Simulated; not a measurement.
Pressure series in CdGeAs2

The parent structure is CdGeAs$_{2}$ in the chalcopyrite structure (space group I-42d, No. 122; a = 6.0473 Å, c = 11.4897 Å).

Cell and atoms are relaxed at each pressure.

Computed with plane-wave PAW DFT at the PBE level (unnamed code 420 eV), without spin-orbit coupling.

Notes on the quantities. enthalpy: H = E + PV relative to the base's energy.

```csv
case,c/a ratio,shortest interatomic distance,enthalpy
base,1.900,2.484 Å,–
pressure 7 GPa,1.880,2.402 Å,+1.08 eV/atom
pressure 30 GPa,0.764,2.509 Å,+3.63 eV/atom
pressure 50 GPa,0.762,2.437 Å,+5.57 eV/atom
```

The mesh was chosen for an insulator and is coarse for the gapless case. From pressure 30 GPa on, the axis ratios lie over 15 % from the base's, so the cell there is far from its starting form. Load acts through the strain it causes; cell and atoms are relaxed under it. Stability against distortions was not tested. Competing high-pressure phases were not computed. The final runs are not spin-polarised.
